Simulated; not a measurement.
Results of r²SCAN (plane waves, PAW) for antifluorite K2Te.

Run with plane-wave cutoff 560 eV, 8×8×8 k mesh, Fermi–Dirac smearing 0.01 eV, scalar-relativistic PAW data made under PBE.

Cell (relaxed at this level):

```cif
data_K2Te
_chemical_formula_sum 'K2 Te1'
_space_group_name_H-M_alt 'P 1'
_space_group_IT_number 1
_cell_length_a 5.78588
_cell_length_b 5.78588
_cell_length_c 5.78588
_cell_angle_alpha 60.000
_cell_angle_beta 60.000
_cell_angle_gamma 60.000
loop_
_space_group_symop_operation_xyz
  'x, y, z'
loop_
_atom_site_label
_atom_site_type_symbol
_atom_site_fract_x
_atom_site_fract_y
_atom_site_fract_z
_atom_site_occupancy
K1 K 0.25000 0.25000 0.25000 1
K2 K 0.75000 0.75000 0.75000 1
Te1 Te 0.00000 0.00000 0.00000 1
```

Task: Estimate the bulk modulus B0, band gap, smallest direct gap on the k points sampled and pressure derivative B′ of the bulk modulus that the calculation returns.

Result: 
- bulk modulus B0: 14.2 GPa
- band gap: 2.59 eV
- smallest direct gap on the k points sampled: 2.64 eV
- pressure derivative B′ of the bulk modulus: 4.4

Note: the relaxation could not lower the start's symmetry, so the cell can be a saddle point above a distorted one.

Spin–orbit coupling is not included; with these elements it can move the gap by several tenths of an eV or more.

Static lattice: no zero-point or thermal effects.

The result took about 2.4 core-minutes (a rough figure).
